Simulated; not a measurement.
**GaCuSe2, response to strain**

Take GaCuSe2 in the chalcopyrite structure (space group I-42d, No. 122; a = 5.570 Å, c = 11.075 Å) as the base. Axes: x, y, z lie along a, b, c of the conventional cell.

Strains are applied to the cell and any free atomic positions relax.

Calculations: PBEsol, PAW, 420 eV (scalar-relativistic without spin-orbit coupling).

Notes on the quantities. energy relative to the base: free energy F.

```csv
change,band gap,energy relative to the base,volume per atom
base,0.12 eV,0 meV/atom,21.47 Å³
uniaxial strain ε_xx = −3.00 %,0.26 eV,+6.0 meV/atom,20.83 Å³
uniaxial strain ε_xx = −2.25 %,?,+3.3 meV/atom,20.99 Å³
uniaxial strain ε_xx = −1.50 %,0.19 eV,+1.5 meV/atom,21.15 Å³
uniaxial strain ε_xx = −0.75 %,0.16 eV,?,21.31 Å³
```

**Question.** Complete the table.

**Answer.** 
- uniaxial strain ε_xx = −2.25 %, band gap: 0.23 eV
- uniaxial strain ε_xx = −0.75 %, energy relative to the base: +0.4 meV/atom

Stability against distortions was not tested. The final runs are not spin-polarised. The zero or small gap of GaCuSe2 can change with the level of theory.
